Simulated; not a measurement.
Starting geometry of a relaxation of a model of amorphous gallium oxide (Ga₂₈O₄₂), as a machine-learned potential (CHGNet) and a short ab initio anneal left it, thermal displacements included (the thermostat lags, so the frame can be far hotter than the set 300 K). It is a model cell: composition and starting density were chosen by hand, and all elements were melted together.

```xyz
70
Lattice="9.7310 0.0000 0.0000 0.0000 9.7310 0.0000 0.0000 0.0000 9.7310" Properties=species:S:1:pos:R:3 pbc="T T T"
Ga     8.2017     9.3003     1.6051
Ga     8.3884     6.7882     3.0800
Ga     5.8435     4.8286     8.5083
Ga     1.1567     2.8865     6.1053
Ga     7.9401     1.9120     7.9993
Ga     6.1345     1.2499     2.3881
Ga     3.0493     6.6679     5.3806
Ga     9.1822     4.4575     7.8793
Ga     0.1425     6.5384     0.6320
Ga     2.9411     4.2724     8.5675
Ga     5.9253     1.5816     5.9416
Ga     4.4564     3.4165     4.3590
Ga     7.5256     7.2035     8.0137
Ga     7.6771     3.9820     1.2231
Ga     0.7119     1.5144     2.9480
Ga     4.5250     1.4075     8.9230
Ga     4.5267     8.6464     7.0379
Ga     6.2815     5.8317     5.5898
Ga     5.3289     5.6090     1.9303
Ga     1.3876     8.4831     3.2653
Ga     2.7924     0.7139     5.2557
Ga     1.3664     4.4386     3.1661
Ga     2.7573     7.4014     0.3965
Ga     7.7345     2.3586     4.2610
Ga     0.4506     9.4643     7.9188
Ga     5.6268     8.4208     0.2533
Ga     7.8232     8.6595     5.3207
Ga     3.4749     2.9859     1.4413
O      9.6717     2.5183     4.2907
O      8.4405     7.5562     1.2896
O      1.8201     3.0950     2.1193
O      2.6189     8.2185     4.6307
O      6.7226     0.0055     0.6683
O      7.1230     5.3854     2.4610
O      8.0386     3.4697     9.1659
O      4.4195     9.2692     8.7381
O      8.8045     5.9495     8.9245
O      2.2191     5.5270     9.7045
O      4.7893     1.6658     1.1144
O      6.2574     7.9870     6.5520
O      3.3323     7.2661     7.0105
O      5.1313     1.6311     3.9681
O      2.7803     2.6249     5.2012
O      1.2033     8.3312     9.2665
O      8.6604     8.1673     6.9873
O      4.3127     4.5636     7.5874
O      8.7715     0.6133     8.8248
O      4.6064     5.4555     5.0139
O      7.2908     2.7706     2.4486
O      1.3696     4.1948     7.4101
O      8.9309     3.1754     6.5531
O      4.5018     7.3987     1.3687
O      2.9237     2.4610     9.3322
O      7.1261     9.6201     3.2146
O      7.0998     5.4446     7.1545
O      7.6327     0.8139     5.6477
O      4.3425     0.6478     6.3196
O      6.2358     3.3760     5.2402
O      1.6403     7.3011     1.9394
O      1.3430     0.7562     6.5726
O      3.9880     4.3640     2.8807
O      5.8053     4.4535     0.5348
O      9.3774     8.4018     3.8880
O      2.2139     0.4716     3.4126
O      1.4917     5.7092     4.4941
O      5.9136     2.0737     7.8806
O      7.4325     6.8925     4.5797
O      6.2306     6.8540     9.1563
O      9.5178     5.0662     2.1830
O      0.0419     0.4775     1.7724
```

These are PBE, scalar-relativistic without spin-orbit coupling (plane waves to 420 eV, PAW) values and carry that method's errors. Sampling: the zone centre alone; Fermi-Dirac width 0.02 eV; no spin polarisation. The cell may change its volume, not its shape.

Bonds are counted up to Ga-Ga 2.68 Å, Ga-O 2.32 Å, O-O 1.58 Å. Two cations that share two anions don't count as bonded, nor two that share one unless they lie closer than Ga-Ga 2.61 Å.

### Question
What does the relaxation do?

### Answer
The energy falls by 142 meV/atom in 26 steps, and the largest force component goes from 3.47 to 0.012 eV/Å. The run converged. The volume changes by -4.5 %, to 880.1 Å³ (the energy change holds a step of up to some meV/atom where a fresh plane-wave basis is taken at the new cell). Stress components of up to 1.6 GPa stay. Mean coordination at one set of cut-offs (metal atoms count anions alone where O, N, F or Cl are present): Ga 4.21 to 4.43, O 2.81 to 2.95.

### Question
Which 12 atoms move most, and how (Å, apart from the cell's own change and a common shift)?

### Answer

```json
[
 {"atom": "Ga22", "dx": "0.34", "dy": "0.92", "dz": "-0.93"},
 {"atom": "O39", "dx": "-0.51", "dy": "-0.57", "dz": "0.53"},
 {"atom": "Ga11", "dx": "-0.12", "dy": "-0.82", "dz": "0.33"},
 {"atom": "O69", "dx": "0.13", "dy": "0.67", "dz": "-0.49"},
 {"atom": "Ga6", "dx": "-0.46", "dy": "-0.27", "dz": "0.51"},
 {"atom": "Ga9", "dx": "-0.07", "dy": "0.64", "dz": "-0.30"},
 {"atom": "O42", "dx": "-0.29", "dy": "-0.20", "dz": "0.60"},
 {"atom": "O70", "dx": "-0.26", "dy": "0.63", "dz": "-0.14"},
 {"atom": "O57", "dx": "-0.33", "dy": "-0.32", "dz": "0.49"},
 {"atom": "O36", "dx": "-0.17", "dy": "-0.43", "dz": "0.49"},
 {"atom": "Ga16", "dx": "0.28", "dy": "-0.33", "dz": "0.49"},
 {"atom": "O45", "dx": "0.36", "dy": "0.01", "dz": "-0.51"}
]
```
